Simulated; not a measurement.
Partial pair distribution functions of a relaxed model of amorphous gallium oxide (Ga28O42), broadened by 0.06 Å; density 4.80 g/cm³. Level of theory: PBE, scalar-relativistic without spin-orbit coupling (plane waves to 420 eV, PAW).

The cell was made by melting and quenching with the CHGNet potential and then relaxed with DFT. O atoms were pushed apart under 1.9 Å during the dynamics, to hinder bonds among them. The hot cell started wider than the set density and was brought back towards it in steps. It is the lowest in DFT energy of 2 quenches. It is a model cell: composition and starting density were chosen by hand, and all elements were melted together. No dispersion term was used. Its density started from a set value of 4.70 and ended at 4.80 g/cm³. The simulated quench (nominally 350 K/ps over its main leg) is rapid and tends to freeze in more defects than a deposited or slowly cooled glass has. A cell of this size samples the disorder only roughly. The volume was free in the relaxation, at fixed shape. Stress components on the final sampling reach 2.2 GPa.

```csv
r (Å),g Ga-O,g Ga-Ga,g O-O
1.60,0.01,0.00,0.00
1.70,0.56,0.00,0.00
1.80,4.73,0.00,0.00
1.90,9.00,0.00,0.00
2.00,4.62,0.00,0.00
2.10,1.17,0.00,0.00
2.20,0.35,0.00,0.00
2.30,0.15,0.00,0.00
2.40,0.02,0.00,0.08
2.50,0.01,0.00,0.63
2.60,0.06,0.00,1.08
2.70,0.10,0.09,1.50
2.80,0.18,0.56,2.59
2.90,0.32,1.26,2.82
3.00,0.38,2.12,2.83
3.10,0.39,2.58,2.59
3.20,0.53,3.01,2.05
3.30,0.77,3.16,1.35
3.40,1.02,2.65,0.81
3.50,0.92,1.72,0.78
3.60,1.11,1.32,0.63
3.70,1.33,0.77,0.44
3.80,1.07,0.40,0.41
3.90,1.09,0.34,0.63
4.00,1.07,0.47,0.81
4.10,1.00,0.49,0.56
4.20,1.21,0.60,0.51
4.30,1.56,0.74,0.65
4.40,1.57,0.80,0.61
4.50,1.48,0.64,0.72
4.60,1.43,0.50,0.82
4.70,1.34,0.70,0.79
4.80,1.24,0.93,0.91
```

Within 2.38 Å each Ga has 4.39 O neighbours on average.
